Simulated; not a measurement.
# Element substitutions in ZrSe2

The parent structure is ZrSe₂ in the CdI2 type structure (space group P-3m1, No. 164; a = 3.735 Å, c = 6.032 Å; layered, stacked along the Cartesian z axis).

Each row replaces one element on all its sites; cell and atoms are relaxed.

Computed with an electronic-structure code, PBE-D3(BJ), PAW, cutoff 420 eV, no SOC.

Task: Only one of these has a band gap. Which?
A. Se → O
B. Se → Pt
C. Se → As
D. Se → Ge

Result: A, Se → O. Computed: Se → Pt: zero; Se → Ge: zero; Se → O: 3.97 eV; Se → As: zero

With Pt present, leaving out spin-orbit coupling can change the band edges. Stability against distortions was not tested. As relaxed here, ZrPt2, ZrGe2, ZrO2 and ZrAs2 are hypothetical phases, not in the database extracts checked. All final runs are without spin polarisation. ZrGe2 and ZrAs2 have a high density of states at the Fermi level and may be magnetic at this level. Gaps under 0.05 eV, about the width of the smearing, are given as zero. The zero or small gap of ZrSe2 can change with the level of theory.
